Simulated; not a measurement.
A calculation on Hf (Im-3m, No. 229, 1 atom in the cell; start COD 1522789; high-temperature phase) returned lattice constant a 3.539 Å, cohesive energy 6.15 eV/atom.

Which level of theory produced these numbers?
A) PBEsol
B) LDA
C) r²SCAN+rVV10
D) r²SCAN

D, r²SCAN

The others give: r²SCAN+rVV10 3.524 Å, 6.47 eV/atom; PBEsol 3.490 Å, 6.90 eV/atom; LDA 3.443 Å, 7.38 eV/atom.

Unless a cell is named, each level is at its own relaxed cell (LDA 20.42, PBEsol 21.26, r²SCAN 22.17, r²SCAN+rVV10 21.87 Å³/atom).

Caveats: the relaxation could not lower the start's symmetry, so the cell can be a saddle point above a distorted one (r²SCAN+rVV10, PBEsol, LDA, r²SCAN). The program's density-functional and Hartree–Fock values are scalar-relativistic unless marked +SOC, with PAW data made under PBE.
